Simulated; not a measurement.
Structure of amorphous Si24O49Cu2 (periodic cell): The frame is taken from the quench, at a set temperature of 300 K (mean kinetic temperature of the stretch 314 K), run with the CHGNet potential and a short-range wall. O atoms were pushed apart under 1.9 Å during the dynamics, to hinder bonds among them. The volume is set by the preparation, not predicted. It is a model cell: composition and starting density were chosen by hand, and all elements were melted together. The stretch lasted under a few ps.

```yaml
crystal:
  lattice:
    - [10.39544, 0.00000, 0.00000]
    - [0.00000, 10.39544, 0.00000]
    - [0.00000, 0.00000, 10.39544]
  atoms:
    - { symbol: Si, position: [0.67576, 0.74326, 0.85682] }
    - { symbol: Si, position: [0.71028, 0.04642, 0.57815] }
    - { symbol: Si, position: [0.41129, 0.87677, 0.92116] }
    - { symbol: Si, position: [0.42853, 0.48028, 0.19254] }
    - { symbol: Si, position: [0.28331, 0.51760, 0.65813] }
    - { symbol: Si, position: [0.92649, 0.33443, 0.98851] }
    - { symbol: Si, position: [0.30737, 0.66243, 0.39619] }
    - { symbol: Si, position: [0.77641, 0.15462, 0.84246] }
    - { symbol: Si, position: [0.00755, 0.67904, 0.40670] }
    - { symbol: Si, position: [0.82088, 0.80006, 0.61586] }
    - { symbol: Si, position: [0.50300, 0.23977, 0.89500] }
    - { symbol: Si, position: [0.69769, 0.38789, 0.18631] }
    - { symbol: Si, position: [0.20178, 0.24708, 0.54834] }
    - { symbol: Si, position: [0.92723, 0.05620, 0.03019] }
    - { symbol: Si, position: [0.07263, 0.56273, 0.86405] }
    - { symbol: Si, position: [0.94401, 0.40925, 0.27863] }
    - { symbol: Si, position: [0.00203, 0.93391, 0.28456] }
    - { symbol: Si, position: [0.40276, 0.08678, 0.69815] }
    - { symbol: Si, position: [0.47153, 0.19864, 0.17356] }
    - { symbol: Si, position: [0.47634, 0.52826, 0.90049] }
    - { symbol: Si, position: [0.95012, 0.16307, 0.45291] }
    - { symbol: Si, position: [0.26399, 0.64344, 0.00991] }
    - { symbol: Si, position: [0.28492, 0.85315, 0.18805] }
    - { symbol: Si, position: [0.94555, 0.82757, 0.87202] }
    - { symbol: O, position: [0.63463, 0.21188, 0.82812] }
    - { symbol: O, position: [0.27237, 0.11477, 0.61624] }
    - { symbol: O, position: [0.79085, 0.15228, 0.48859] }
    - { symbol: O, position: [0.40594, 0.53109, 0.76606] }
    - { symbol: O, position: [0.69214, 0.73954, 0.69848] }
    - { symbol: O, position: [0.24677, 0.25031, 0.40257] }
    - { symbol: O, position: [0.87989, 0.26827, 0.84277] }
    - { symbol: O, position: [0.79282, 0.44297, 0.29704] }
    - { symbol: O, position: [0.32075, 0.74043, 0.90439] }
    - { symbol: O, position: [0.62204, 0.25066, 0.21052] }
    - { symbol: O, position: [0.00605, 0.96399, 0.93389] }
    - { symbol: O, position: [0.04677, 0.71260, 0.89962] }
    - { symbol: O, position: [0.54350, 0.07649, 0.60633] }
    - { symbol: O, position: [0.38516, 0.33547, 0.17765] }
    - { symbol: O, position: [0.04779, 0.22043, 0.56572] }
    - { symbol: O, position: [0.00949, 0.52558, 0.35860] }
    - { symbol: O, position: [0.20643, 0.73131, 0.12438] }
    - { symbol: O, position: [0.26597, 0.36829, 0.61846] }
    - { symbol: O, position: [0.96122, 0.46318, 0.89521] }
    - { symbol: O, position: [0.16033, 0.94049, 0.23962] }
    - { symbol: O, position: [0.77072, 0.05603, 0.71885] }
    - { symbol: O, position: [0.19401, 0.51702, 0.95942] }
    - { symbol: O, position: [0.95311, 0.78524, 0.29258] }
    - { symbol: O, position: [0.34495, 0.60998, 0.54849] }
    - { symbol: O, position: [0.97545, 0.25498, 0.33232] }
    - { symbol: O, position: [0.91713, 0.00189, 0.17575] }
    - { symbol: O, position: [0.36815, 0.91656, 0.06945] }
    - { symbol: O, position: [0.39147, 0.21693, 0.79189] }
    - { symbol: O, position: [0.45732, 0.15515, 0.01851] }
    - { symbol: O, position: [0.60904, 0.60616, 0.89796] }
    - { symbol: O, position: [0.49697, 0.38478, 0.95505] }
    - { symbol: O, position: [0.98672, 0.01324, 0.42067] }
    - { symbol: O, position: [0.15922, 0.71041, 0.43638] }
    - { symbol: O, position: [0.90481, 0.69540, 0.52323] }
    - { symbol: O, position: [0.14642, 0.56377, 0.71864] }
    - { symbol: O, position: [0.34230, 0.54287, 0.30232] }
    - { symbol: O, position: [0.74184, 0.90778, 0.52217] }
    - { symbol: O, position: [0.36626, 0.78436, 0.30769] }
    - { symbol: O, position: [0.99578, 0.40648, 0.12723] }
    - { symbol: O, position: [0.38397, 0.96082, 0.79164] }
    - { symbol: O, position: [0.93609, 0.84146, 0.71723] }
    - { symbol: O, position: [0.99576, 0.19552, 0.02043] }
    - { symbol: O, position: [0.77473, 0.36295, 0.04815] }
    - { symbol: O, position: [0.80381, 0.78129, 0.93726] }
    - { symbol: O, position: [0.43045, 0.08542, 0.27190] }
    - { symbol: O, position: [0.58350, 0.50383, 0.19511] }
    - { symbol: O, position: [0.77830, 0.07166, 0.97799] }
    - { symbol: O, position: [0.56253, 0.85178, 0.91437] }
    - { symbol: O, position: [0.40056, 0.57068, 0.04660] }
    - { symbol: Cu, position: [0.49591, 0.09118, 0.43027] }
    - { symbol: Cu, position: [0.23835, 0.10702, 0.30799] }
```

These are PBE, scalar-relativistic without spin-orbit coupling (plane waves to 420 eV, PAW) values and carry that method's errors. Sampling: the zone centre alone; Fermi-Dirac width 0.02 eV; no spin polarisation.

Question: What static pressure (without the ions' kinetic part) does the frame have on this sampling and cutoff?

Answer: 0.44 GPa

Question: List the forces that the calculation returns.

Answer: 
```tsv
atom	Fx	Fy	Fz
Si1	-2.66	0.75	0.95
Si2	-0.55	2.76	-0.17
Si3	-1.05	-0.99	-0.06
Si4	1.35	0.03	-0.97
Si5	0.83	-0.28	1.08
Si6	-0.83	1.86	0.97
Si7	-0.85	0.21	1.85
Si8	0.06	0.30	0.04
Si9	-0.62	-0.93	-1.65
Si10	-0.20	-1.17	-1.04
Si11	-1.22	0.91	1.87
Si12	-0.63	-0.23	-1.69
Si13	0.98	-2.06	-0.93
Si14	-0.39	1.76	0.62
Si15	0.74	-1.76	-1.00
Si16	2.10	-1.79	-1.86
Si17	0.55	0.11	0.24
Si18	-1.47	1.15	0.27
Si19	1.10	0.95	-0.74
Si20	0.98	-0.99	0.43
Si21	-0.44	0.47	0.98
Si22	-0.71	1.32	0.55
Si23	-0.39	0.07	0.12
Si24	0.13	0.72	1.07
O25	-0.29	0.35	-0.32
O26	0.51	-0.52	-0.29
O27	0.16	0.05	0.46
O28	-1.32	-0.29	-0.79
O29	1.70	0.50	0.20
O30	0.04	1.09	0.36
O31	-1.03	-1.05	-1.00
O32	-0.54	-0.77	0.04
O33	1.16	1.54	-1.24
O34	-0.94	-0.29	0.05
O35	-0.29	-2.69	-0.96
O36	-0.11	-0.05	0.15
O37	0.20	-0.27	-0.39
O38	-0.17	-1.23	0.20
O39	-1.15	-0.32	0.27
O40	0.60	1.61	0.82
O41	-0.11	-0.99	0.14
O42	0.06	1.50	0.68
O43	0.62	1.37	-0.55
O44	0.39	0.41	0.18
O45	0.86	-0.41	0.90
O46	-1.02	0.66	-0.31
O47	1.11	-0.86	1.28
O48	0.18	0.99	-2.47
O49	-1.09	2.23	-0.93
O50	-0.04	-0.01	-0.28
O51	-0.17	0.01	0.36
O52	0.63	-0.93	-1.17
O53	0.82	-0.41	1.55
O54	0.71	0.51	-0.09
O55	0.56	0.06	-1.10
O56	0.41	-0.87	-0.61
O57	-0.04	-0.18	-0.75
O58	-1.17	0.96	1.08
O59	-0.84	0.21	0.81
O60	-0.44	0.26	0.33
O61	0.99	-2.30	0.46
O62	-0.15	0.40	0.68
O63	-0.44	0.30	1.46
O64	-0.15	0.40	-0.15
O65	-1.04	0.20	-0.68
O66	0.87	-1.18	1.29
O67	-0.82	0.13	0.81
O68	1.20	0.24	-0.97
O69	0.61	0.15	-1.39
O70	-0.17	-0.56	0.01
O71	0.45	-0.34	-0.44
O72	2.04	-1.41	-0.72
O73	0.91	-0.19	1.58
Cu74	0.01	-0.13	0.94
Cu75	-1.08	-1.05	-0.41
```
(forces in eV/Å)
